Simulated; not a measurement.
A periodic model of liquid or glassy (it is in mid-quench) IGZO (In6Ga12Zn6O33): The frame is taken from the quench, at a set temperature of 1667 K (mean kinetic temperature of the ramp that ends there 1782 K), run with the CHGNet potential and a short-range wall. O atoms were pushed apart under 1.9 Å during the dynamics, to hinder bonds among them. The volume is set by the preparation, not predicted. It is a model cell: composition and starting density were chosen by hand, and all elements were melted together. The stretch lasted under a few ps.

```xyz
57
Lattice="8.9878 0.0000 0.0000 0.0000 8.9878 0.0000 0.0000 0.0000 8.9878" Properties=species:S:1:pos:R:3 pbc="T T T"
In     5.0991     6.4730     0.7739
In     5.9922     4.9976     3.2839
In     3.3367     8.7472     7.6266
In     7.1027     0.3842     8.5637
In     5.7203     2.2925     6.0682
In     4.4054     3.3694     8.9539
Ga     0.9376     1.5635     7.9823
Ga     0.1929     1.5857     2.5040
Ga     2.4844     0.1789     1.4747
Ga     2.9335     5.8699     3.8172
Ga     7.7582     4.1894     0.3096
Ga     2.4154     2.7143     5.9162
Ga     3.5551     5.7610     6.8766
Ga     1.7494     0.1463     4.7882
Ga     3.3384     2.8844     2.9946
Ga     6.9624     5.6324     6.6584
Ga     6.3882     8.0944     2.6878
Ga     6.1402     2.0949     2.4788
Zn     0.5146     6.9398     2.6750
Zn     0.6253     7.0347     8.0012
Zn     8.6195     3.4702     4.9287
Zn     8.1282     8.3240     5.3328
Zn     1.9509     5.2955     1.1293
Zn     4.4786     8.1765     4.5756
O      5.9476     0.4578     3.8862
O      1.8456     1.8724     1.7185
O      8.5040     6.8052     6.3487
O      3.5653     3.9710     6.8811
O      8.8659     2.3975     0.3650
O      6.1573     2.7100     8.0516
O      4.4510     1.9663     1.4240
O      8.0137     2.5180     3.3609
O      4.4618     5.6193     4.8918
O      0.8308     8.7185     0.4914
O      5.1164     3.2196     3.7803
O      2.8634     1.6578     4.1985
O      8.0197     4.7986     7.7133
O      6.2297     4.6410     0.9451
O      3.9398     8.4040     0.4981
O      4.5876     0.4039     6.2156
O      7.3353     0.8285     1.5062
O      1.3845     8.7419     6.7131
O      2.6601     7.4963     4.8563
O      7.4755     6.7100     3.7169
O      8.9606     5.5145     1.1774
O      2.7892     1.7715     7.9413
O      5.2845     6.0125     7.4910
O      2.2249     4.2173     3.8332
O      3.7405     4.6871     1.3879
O      2.3945     6.6352     8.0361
O      4.8322     6.8467     2.7116
O      2.2807     6.9250     2.2502
O      0.6691     2.3295     6.1349
O      7.0783     4.4133     5.3077
O      0.4251     8.9657     3.5149
O      7.3497     0.8957     6.4782
O      6.7389     7.5086     0.7426
```

Calculation: PBE, scalar-relativistic without spin-orbit coupling (plane waves to 420 eV, PAW). Sampling: the zone centre alone; Fermi-Dirac width 0.1 eV; no spin polarisation.

Problem. What static pressure (without the ions' kinetic part) does the frame have on this sampling and cutoff?

Solution. 2.81 GPa

Problem. Which atoms bear the largest forces, and how large is the r.m.s. force component?

Solution. In1 (4.49 eV/Å along [-0.59, -0.21, -0.78]), Ga11 (4.36 eV/Å along [0.90, -0.42, 0.07]), O36 (4.25 eV/Å along [-0.26, -0.44, 0.86]), O38 (3.98 eV/Å along [-0.58, -0.12, 0.81]), Ga8 (3.75 eV/Å along [-0.04, -0.37, -0.93]), Zn19 (3.72 eV/Å along [-1.00, 0.03, -0.01]), O41 (3.13 eV/Å along [-0.27, 0.33, 0.90]), In2 (3.05 eV/Å along [0.41, 0.70, 0.59]). The r.m.s. component is 1.30 eV/Å.
